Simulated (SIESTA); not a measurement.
Several settings converged on CdTe (R3m, 2 atoms in the cell)

```yaml
crystal:
  lattice:
    - [0.00000, 3.24972, 3.24972]
    - [3.24972, 0.00000, 3.24972]
    - [3.24972, 3.24972, 0.00000]
  atoms:
    - { symbol: Cd, position: [0.00444, 0.00444, 0.00444] }
    - { symbol: Te, position: [0.25000, 0.25000, 0.25000] }
```

Base method: GGA PBE, numerical atomic orbitals TZP, PseudoDojo PBE standard norm-conserving potentials (rewritten from UPF to PSML) run with SIESTA.

Base settings: XC.functional = GGA; XC.authors = PBE; potentials = PseudoDojo PBE standard; PAO.BasisSize = TZP; PAO.EnergyShift = 0.01 Ry; MeshCutoff = 300 Ry; kgrid.MonkhorstPack = 3 3 3; OccupationFunction = FD; ElectronicTemperature = 0.05 eV; MaxSCFIterations = 150.

**The cutoff for other potential files**

Level: DFT, GGA PBE, numerical atomic orbitals TZP, PseudoDojo PBE stringent norm-conserving potentials (rewritten from UPF to PSML).

In this ladder: pseudopotentials = PseudoDojo PBE stringent.

The second cell is the first with its lattice scaled by 0.98.

The k-mesh stays at the base's 3 3 3, so the ladder's end is converged at best in this setting alone.

Only quantities that move along the ladder and can be compared are tabulated.

```csv
MeshCutoff,free energy less the last step's (meV/atom),energy of the compressed cell less the first (meV/atom),pressure (GPa)
165 Ry (177 Ry used),-44.69,17.78,-0.71
210 Ry (254 Ry used),-13.27,14.81,-0.31
300 Ry (314 Ry used),-6.16,10.73,-0.73
450 Ry (452 Ry used),-2.13,11.40,-0.49
600 Ry (707 Ry used),0.00,11.29,-0.80
```

Coarsest MeshCutoff that holds the pressure within 0.2 GPa: not settled: the last two steps still differ by 0.31 GPa, over half the tolerance, so the ladder does not show it.

Coarsest MeshCutoff that holds the free energy within 5 meV/atom of the last step, with all finer ones: 450 Ry (452 Ry used); the step before is off by 6.2 meV/atom.

Coarsest MeshCutoff that holds the energy of the compressed cell less the first within 0.5 meV/atom of the last step, with all finer ones: 450 Ry (452 Ry used); the step before is off by 0.57 meV/atom.

**The setting basis size**

Level: DFT, GGA PBE, numerical atomic orbitals SZ to TZDP, PseudoDojo PBE standard norm-conserving potentials (rewritten from UPF to PSML).

Moved along: PAO.BasisSize.

The second cell is the first with its lattice scaled by 0.98.

The mesh stays at the base's, so the ladder's end is converged at best in this setting alone.

The sets are ordered by size and need not be nested.

Only quantities that move along the ladder and can be compared are tabulated.

| basis (functions) | energy of the compressed cell less the first (meV/atom) | pressure (GPa) | largest difference of a force vector from the last step's (eV/Å) | gap on the mesh (eV) |
|---|---|---|---|---|
| SZ (19) | 86.25 | 4.99 | 0.001 | 0.727 |
| SZP (27) | 53.33 | 2.32 | 0.059 | 1.373 |
| DZ (29) | 66.58 | 3.58 | 0.015 | 0.555 |
| DZP (37) | 39.53 | 1.48 | 0.007 | 0.862 |
| TZP (47) | 38.14 | 1.28 | 0.012 | 0.791 |
| TZDP (55) | 40.22 | 1.55 | 0.000 | 0.811 |

Coarsest basis (functions) that holds the gap on the mesh within 0.01 eV: not settled: the last two steps still differ by 0.020 eV, over half the tolerance, so the ladder does not show it.

Coarsest basis (functions) that holds the pressure within 1 GPa of the last step, with all finer ones: DZP (37); the step before is off by 2.0 GPa.

Coarsest basis (functions) that holds the energy of the compressed cell less the first within 1 meV/atom: not settled: the last two steps still differ by 2.1 meV/atom, over half the tolerance, so the ladder does not show it.

On the base run: the starting cell has typed, rounded lattice constants, without a prior relaxation at this level. Its lattice was rescaled by up to half a per cent. One atom was moved a little off its site on purpose. Spin-orbit coupling is off. Values carry the incompleteness of an atom-centred basis.

Left out of this page: 3 runs of the series outside the window shown, repeating another row's setting, or not comparable.
